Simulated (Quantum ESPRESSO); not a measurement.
A user runs Quantum ESPRESSO on Nb₅As₄Pd₄ (I4/m, 13 atoms in the cell) and asks whether the run is sound. The aim is a self-consistent single point with DFT, PBEsol, plane waves, GBRV 1.5 ultrasoft (PBESOL) pseudopotentials.

Cell that was meant: a = 7.7467 Å, b = 7.7467 Å, c = 7.7467 Å, α = 93.48°, β = 93.48°, γ = 151.47°.

Part of the input:

```fortran
    ibrav = 0
    nat = 13
    ntyp = 3
    ecutwfc = 20
    ecutrho = 160
    occupations = 'smearing'
    smearing = 'gaussian'
    degauss = 0.019992
```

Output, abridged:

```
     Message from routine setup:
     using ibrav=0 with symmetry is DISCOURAGED, use correct ibrav instead
     G-vector sticks info
   [... lines left out ...]
        k(    2) = (   0.1459208   0.1459208   0.0000000), wk =   0.0640000
        k(    3) = (   0.2918417   0.2918417   0.0000000), wk =   0.0640000
   [... 18 lines left out ...]

     Dense  grid:    49575 G-vectors     FFT dimensions: (  60,  60,  60)

     Smooth grid:    17571 G-vectors     FFT dimensions: (  45,  45,  45)

     Initial potential from superposition of free atoms

     starting charge     146.9866, renormalised to     149.0000

     negative rho (up, down):  2.999E-01 0.000E+00
     Self-consistent Calculation

     iteration #  1     ecut=    20.00 Ry     beta= 0.70

     negative rho (up, down):  3.536E-01 0.000E+00

     total energy              =   -1536.16827579 Ry
     estimated scf accuracy    <       7.84108466 Ry

     iteration #  2     ecut=    20.00 Ry     beta= 0.70

     negative rho (up, down):  3.725E-01 0.000E+00

     total energy              =   -1537.51016871 Ry
     estimated scf accuracy    <      13.20760884 Ry

     iteration #  3     ecut=    20.00 Ry     beta= 0.70

     negative rho (up, down):  3.757E-01 0.000E+00

     total energy              =   -1538.36599415 Ry
     estimated scf accuracy    <      11.25368227 Ry

   [... 10 blocks of this kind left out ...]

     iteration # 14     ecut=    20.00 Ry     beta= 0.70

     negative rho (up, down):  3.921E-01 0.000E+00

     total energy              =   -1540.09340566 Ry
     estimated scf accuracy    <          4.7E-10 Ry

     iteration # 15     ecut=    20.00 Ry     beta= 0.70

     negative rho (up, down):  3.921E-01 0.000E+00
     End of self-consistent calculation

     the Fermi energy is    16.5241 ev

!    total energy              =   -1540.09340566 Ry
     estimated scf accuracy    <          7.7E-11 Ry
     smearing contrib. (-TS)   =      -0.01745281 Ry
     internal energy E=F+TS    =   -1540.07595285 Ry

     convergence has been achieved in  15 iterations

     negative rho (up, down):  3.921E-01 0.000E+00

     Forces acting on atoms (cartesian axes, Ry/au):

     atom    1 type  1   force =     0.00012954   -0.00426311    0.00000000
     atom    2 type  1   force =    -0.00012954    0.00426311    0.00000000
     atom    3 type  1   force =     0.00426311    0.00012954    0.00000000
     atom    4 type  1   force =    -0.00426311   -0.00012954    0.00000000
   [... lines left out ...]
     Total force =     0.032688     Total SCF correction =     0.000013
   [... lines left out ...]

     negative rho (up, down):  3.921E-01 0.000E+00
          total   stress  (Ry/bohr**3)                   (kbar)     P=    -1978.30
  -0.01346909  -0.00000000   0.00000000        -1981.37       -0.00        0.00
  -0.00000000  -0.01346909  -0.00000000           -0.00    -1981.37       -0.00
   0.00000000   0.00000000  -0.01340646            0.00        0.00    -1972.16

   JOB DONE.
```

Task: Can these results be used? Check the input.

Result: The run is not sound. The fault is an energy in the wrong unit. A bare number is read in the key's own unit, and eV, Ry (13.6 eV) and Ha (27.2 eV) lie far apart, so the setting ends up far from the one that was meant. To fix it, convert the value to the unit that the key expects. The run converged in 15 iterations without an error; against the sound input the free energy goes up by 4.76 eV/atom, the pressure goes from -7.36 to -197.8 GPa and the largest force goes from 0.049 to 0.400 eV/Å.

An input that runs soundly differs in these lines (not the only fix; some lines may just follow from the change or write a value another way):
```diff
-    ecutwfc = 20
-    ecutrho = 160
+    ecutwfc = 40
+    ecutrho = 320
```

With that input, the run converged in 15 iterations: free energy E − TS -21015.9309 eV; Fermi level (on the code's own zero) 16.49 eV; pressure -7.36 GPa; largest force (vector length) 0.049 eV/Å (DFT, PBEsol, plane waves, GBRV 1.5 ultrasoft (PBESOL) pseudopotentials).

On the sound input: the starting cell comes from a database of computed structures (which also holds hypothetical and non-ambient phases and stackings), without a prior relaxation at this level. Spin polarisation is off; with an odd number of electrons in the cell that forces a metal, and a magnetic state may lie lower. With a pressure of about -7 GPa the cell is away from its equilibrium volume at this level.
